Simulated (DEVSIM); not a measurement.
System: W/ZrO2/p-GaAs capacitor, at 300 K.

| layer (left to right) | material | thickness (nm) | Na (cm⁻³) |
|---|---|---|---|
| 1 | ZrO2 | 5.80 | - |
| 2 | GaAs | 1300 | 1.3e16 |

Metal gate on the left, work function 4.6 eV. Fixed charge at the semiconductor interface 0 cm⁻² (in units of +e); no interface traps.

The device is made up for the run: typed textbook-type constants, with dimensions and the other settings drawn at random. Values at 300 K.

```tsv
parameter	ZrO2	GaAs
gap (eV)	5.7	1.424
affinity (eV)	2.6	4.07
permittivity	25	12.9
Nc (cm⁻³)	-	4.7e17
Nv (cm⁻³)	-	9e18
```

DEVSIM, 1D Poisson equation in equilibrium, Boltzmann statistics, complete ionisation; no quantum confinement or tunnelling. Metal contacts follow the ideal Schottky-Mott rule: no Fermi-level pinning, no interface dipoles.

**Question.** Tabulate band edges, carrier densities and field at 0.0 V on the gate.

**Answer.** Energies count from the Fermi level of the right contact; mesh points crowd at the junctions.

| x (μm) | Ec (eV) | Ev (eV) | n (cm⁻³) | p (cm⁻³) | field (V/cm) |
|---|---|---|---|---|---|
| 0.000 | 2.000 | -3.700 | < 1e2 | < 1e2 | 26000 |
| 0.0009740 | 2.002 | -3.697 | < 1e2 | < 1e2 | 26000 |
| 0.002516 | 2.006 | -3.693 | < 1e2 | < 1e2 | 26000 |
| 0.004165 | 2.011 | -3.689 | < 1e2 | < 1e2 | 26000 |
| 0.005674 | 2.015 | -3.685 | < 1e2 | < 1e2 | 26000 |
| 0.006704 | 0.549 | -0.875 | 2.8e8 | 18000 | 50000 |
| 0.008703 | 0.559 | -0.865 | 1.9e8 | 27000 | 49000 |
| 0.01477 | 0.589 | -0.835 | 6.0e7 | 85000 | 48000 |
| 0.02458 | 0.636 | -0.788 | 9900000 | 510000 | 47000 |
| 0.04523 | 0.728 | -0.696 | 280000 | 1.8e7 | 43000 |
| 0.08450 | 0.882 | -0.542 | 730 | 7.0e9 | 36000 |
| 0.2038 | 1.177 | -0.247 | < 1e2 | 6.3e14 | 14000 |
| 0.4099 | 1.254 | -0.170 | < 1e2 | 1.3e16 | 150 |
| 0.7572 | 1.255 | -0.169 | < 1e2 | 1.3e16 | ≈ 0 |
| 1.087 | 1.255 | -0.169 | < 1e2 | 1.3e16 | ≈ 0 |
| 1.195 | 1.255 | -0.169 | < 1e2 | 1.3e16 | ≈ 0 |
| 1.252 | 1.255 | -0.169 | < 1e2 | 1.3e16 | ≈ 0 |
| 1.279 | 1.255 | -0.169 | < 1e2 | 1.3e16 | ≈ 0 |
| 1.296 | 1.255 | -0.169 | < 1e2 | 1.3e16 | ≈ 0 |
| 1.301 | 1.255 | -0.169 | < 1e2 | 1.3e16 | ≈ 0 |
| 1.304 | 1.255 | -0.169 | < 1e2 | 1.3e16 | ≈ 0 |
| 1.306 | 1.255 | -0.169 | < 1e2 | 1.3e16 | ≈ 0 |
